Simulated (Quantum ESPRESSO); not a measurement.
A relaxation of the atoms of Hg (Imma, 2 atoms in the cell) with Quantum ESPRESSO.

Method: LDA (PZ), GBRV 1.5 ultrasoft (LDA) pseudopotentials (plane waves; Quantum ESPRESSO).

Input as run:

```fortran
&control
 calculation = 'relax'
 prefix = 'pwscf'
 outdir = './work'
 pseudo_dir = './'
 forc_conv_thr = 7.8e-04
/
&system
 ibrav = 11
 celldm(1) = 11.0175039285
 celldm(2) = 1.000000000000
 celldm(3) = 0.536753037454
 nat = 2
 ntyp = 1
 ecutwfc = 40
 ecutrho = 200
 occupations = 'smearing'
 smearing = 'gaussian'
 degauss = 0.0073499
/
&electrons
 conv_thr = 1.0d-10
 mixing_beta = 0.7
/
&ions
/
ATOMIC_SPECIES
Hg   200.5920  hg_lda_v1.uspp.F.UPF
ATOMIC_POSITIONS crystal
Hg    0.2979330000   -0.5000000000    0.7979330000
Hg    0.0000000000    0.0000000000    0.0000000000
K_POINTS automatic
7 7 7  0 0 0
```

The program printed (abridged):

```
     Self-consistent Calculation

     iteration #  1     ecut=    40.00 Ry     beta= 0.70

     Threshold (ethr) on eigenvalues was too large:
     Diagonalizing with lowered threshold

     total energy              =    -215.01326481 Ry
     estimated scf accuracy    <       0.02375553 Ry

     iteration #  2     ecut=    40.00 Ry     beta= 0.70

     total energy              =    -215.01836294 Ry
     estimated scf accuracy    <       0.01393381 Ry

     iteration #  3     ecut=    40.00 Ry     beta= 0.70

     total energy              =    -215.02153123 Ry
     estimated scf accuracy    <       0.00012839 Ry

   [... 4 blocks of this kind left out ...]

     iteration #  8     ecut=    40.00 Ry     beta= 0.70

     total energy              =    -215.02155492 Ry
     estimated scf accuracy    <          1.1E-09 Ry

     iteration #  9     ecut=    40.00 Ry     beta= 0.70
     End of self-consistent calculation

     the Fermi energy is     9.2630 ev

!    total energy              =    -215.02155492 Ry
     estimated scf accuracy    <          6.6E-11 Ry
     smearing contrib. (-TS)   =      -0.00032252 Ry
     internal energy E=F+TS    =    -215.02123240 Ry

     convergence has been achieved in   9 iterations

     Forces acting on atoms (cartesian axes, Ry/au):

     atom    1 type  1   force =    -0.00000000    0.00000000    0.00004127
     atom    2 type  1   force =     0.00000000   -0.00000000   -0.00004127

     Total force =     0.000058     Total SCF correction =     0.000001

     BFGS Geometry Optimization
     Energy error            =      3.4E-09 Ry
     Gradient error          =      4.1E-05 Ry/Bohr

     bfgs converged in   1 scf cycles and   0 bfgs steps
     (criteria: energy <  1.0E-04 Ry, force <  7.8E-04 Ry/Bohr)

     End of BFGS Geometry Optimization

     Final energy             =    -215.0215549231 Ry
Begin final coordinates

ATOMIC_POSITIONS (crystal)
Hg               0.2979330000       -0.5000000000        0.7979330000
Hg               0.0000000000        0.0000000000        0.0000000000
End final coordinates

   JOB DONE.
```

The run stopped at once, since the starting forces were already below the force threshold. No atom moved, so the final structure is still the displaced start and not a relaxed minimum.

Summary of the result:
- Free energy E − TS: -2925.5173 eV
- Fermi level (on the code's own zero): 9.26 eV
- Largest force (vector length): 0.001 eV/Å
- Relaxation steps: 0

The starting cell comes from a database of computed structures (which also holds hypothetical and non-ambient phases and stackings), without a prior relaxation at this level. Its lattice was rescaled by up to half a per cent. For this run, on top of that: one atom moved by 0.15 angstrom, which lowers the symmetry from I4_1/amd to Imma. The relaxation keeps the symmetry of its start, so its end need not be a minimum.

Cost on one core of a shared machine: roughly 40 s.
